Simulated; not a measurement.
The structure below was relaxed with PBEsol, no spin-orbit coupling.

```
CELL_PARAMETERS angstrom
      7.46037    -2.24972     0.00000
      7.46037     2.24972     0.00000
     -1.36980     0.00000     7.68428
ATOMIC_POSITIONS crystal
  Te 0.74736 0.74736 0.76098
  Te 0.25264 0.25264 0.23902
  Te 0.50000 0.50000 0.00000
  Te 0.00000 0.00000 0.50000
  Pb 0.62770 0.62770 0.37550
  Sn 0.12243 0.12243 0.87469
  Pb 0.37230 0.37230 0.62450
  Sn 0.87757 0.87757 0.12531
```

Q: Find the space group and the Wyckoff positions.

A: Space group C2/m (No. 12); a = 14.921 Å, b = 4.499 Å, c = 7.805 Å, α = γ = 90.00°, β = 100.11°

```
atom  site  symmetry       x       y       z
----  ----  --------  ------  ------  ------
Te      4i         m  0.2526  0.0000  0.2390
Te      2b       2/m  0.0000  0.5000  0.0000
Te      2c       2/m  0.5000  0.5000  0.5000
Pb      4i         m  0.3723  0.0000  0.6245
Sn      4i         m  0.1224  0.0000  0.8747
```

These are small ordered cells, not random alloys; other orderings at the same x differ. Stability against distortions was not tested. The cell was made from PbTe by this change: x(Sn) = 0.5, 8 atoms, C2/m.
